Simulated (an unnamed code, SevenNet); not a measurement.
For MoGe₂ (I4/mmm, No. 139, 3 atoms in the cell; start mp-10201), the machine-learned potential SevenNet-0 (trained on PBE and PBE+U data) gives:

```
Property               Value
-------------------  -------
lattice parameter a  3.341 Å
lattice parameter c  8.302 Å
```

Q: What does PBE in the unnamed code (PAW) give for the same quantities?

A: 
- lattice constant a: 3.336 Å (decreases by 0.1 %)
- lattice parameter c: 8.289 Å (decreases by 0.2 %)

Changes are worked out from the printed values.

Unless a cell is named, each level is at its own relaxed cell (SevenNet-0 15.44, PBE 15.38 Å³/atom).

Caveats: the relaxation could not lower the start's symmetry, so the cell can be a saddle point above a distorted one (SevenNet-0, PBE). The unnamed code's density-functional and Hartree–Fock values are scalar-relativistic unless marked +SOC, with PAW data made under PBE.

A start named mp-… is a Materials Project structure, which need not be a measured phase.

The unnamed code is a first-principles code.
